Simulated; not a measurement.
Start of a relaxation of (Ga,In)As alloy cell GaInAs2 (zinc blende start), prepared with a machine-learned potential:

```yaml
crystal:
  lattice:
    - [0.00019, 5.97922, 5.97913]
    - [5.97932, 0.00000, 5.97932]
    - [5.97913, 5.97922, 0.00019]
  atoms:
    - { symbol: In, position: [0.99783, 0.00217, 0.99783] }
    - { symbol: In, position: [0.99594, 0.00020, 0.50366] }
    - { symbol: In, position: [0.99783, 0.50217, 0.99783] }
    - { symbol: Ga, position: [0.99668, 0.50008, 0.50315] }
    - { symbol: Ga, position: [0.50315, 0.00008, 0.99668] }
    - { symbol: Ga, position: [0.50144, 0.99856, 0.50144] }
    - { symbol: In, position: [0.50366, 0.50020, 0.99594] }
    - { symbol: Ga, position: [0.50144, 0.49856, 0.50144] }
    - { symbol: As, position: [0.14413, 0.11827, 0.11933] }
    - { symbol: As, position: [0.13682, 0.13638, 0.61286] }
    - { symbol: As, position: [0.11933, 0.61827, 0.14413] }
    - { symbol: As, position: [0.13682, 0.61394, 0.61286] }
    - { symbol: As, position: [0.61286, 0.11394, 0.13682] }
    - { symbol: As, position: [0.60915, 0.13040, 0.63006] }
    - { symbol: As, position: [0.61286, 0.63638, 0.13682] }
    - { symbol: As, position: [0.63006, 0.63040, 0.60915] }
```

Level of theory: PBE (plane waves to 420 eV, PAW). Spin–orbit coupling is left out. Its k-point mesh 4×4×4, Fermi–Dirac width 0.01 eV.

Held fixed: nothing of the cell; free forces relaxed under 0.03 eV/Å.

Task: What does it relax into, and how much energy is released?

Result: The energy falls by 0.041 eV, and the end has space group Ima2, which the start had and the run cannot lower.

```yaml
crystal:
  lattice:
    - [-0.00179, 5.96250, 5.97589]
    - [5.97410, 0.00000, 5.97410]
    - [5.97589, 5.96250, -0.00179]
  atoms:
    - { symbol: In, position: [0.99930, 0.00070, 0.99930] }
    - { symbol: In, position: [0.99992, 0.99977, 0.50054] }
    - { symbol: In, position: [0.99930, 0.50070, 0.99930] }
    - { symbol: Ga, position: [0.99962, 0.49998, 0.50041] }
    - { symbol: Ga, position: [0.50041, 0.99998, 0.99962] }
    - { symbol: Ga, position: [0.49989, 0.00011, 0.49989] }
    - { symbol: In, position: [0.50054, 0.49977, 0.99992] }
    - { symbol: Ga, position: [0.49989, 0.50011, 0.49989] }
    - { symbol: As, position: [0.14076, 0.11984, 0.11957] }
    - { symbol: As, position: [0.13457, 0.13487, 0.61521] }
    - { symbol: As, position: [0.11957, 0.61984, 0.14076] }
    - { symbol: As, position: [0.13457, 0.61535, 0.61521] }
    - { symbol: As, position: [0.61521, 0.11535, 0.13457] }
    - { symbol: As, position: [0.61180, 0.12937, 0.62947] }
    - { symbol: As, position: [0.61521, 0.63487, 0.13457] }
    - { symbol: As, position: [0.62947, 0.62937, 0.61180] }
```
